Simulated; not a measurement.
Band offset of MgO/ZnO (11-20) on GaN by the potential line-up, from a (11-20) superlattice of 5 layers of MgO and 5 of ZnO (both in the wurtzite type), in-plane lattice that of GaN; the cell holds Mg10O20Zn10 (MgO held in this type, which need not be the stable form). Offsets are the edge of ZnO less that of MgO.

Values marked by level come from PBE (plane waves to 420 eV, PAW); HSE06 (plane waves to 420 eV, PAW). Geometries and values that name no level are of the first. Spin–orbit coupling is left out; PBE gaps are too small against experiment. Its k-point mesh 4×5×2, Fermi–Dirac width 0.01 eV. HSE06 ran on meshes of its own (4×4×6); its edges and gaps are taken over the mesh and over extra points off it, mostly where PBE has its edges.

```
quantity (eV)                                          MgO    ZnO
---------------------------------------------------  -----  -----
valence edge over the bulk's mean potential (HSE06)  1.050  1.972
conduction edge over the same (HSE06)                6.178  4.396
```

In the superlattice the mean electrostatic potential energy in ZnO lies +0.292 eV against that in MgO (PBE).

### Question
Work out the offsets and the type of alignment.

### Answer
Valence: 1.972 − (1.050) + (+0.292) = +1.21 eV. Conduction: 4.396 − (6.178) + (+0.292) = -1.49 eV. The junction is type I (straddling).
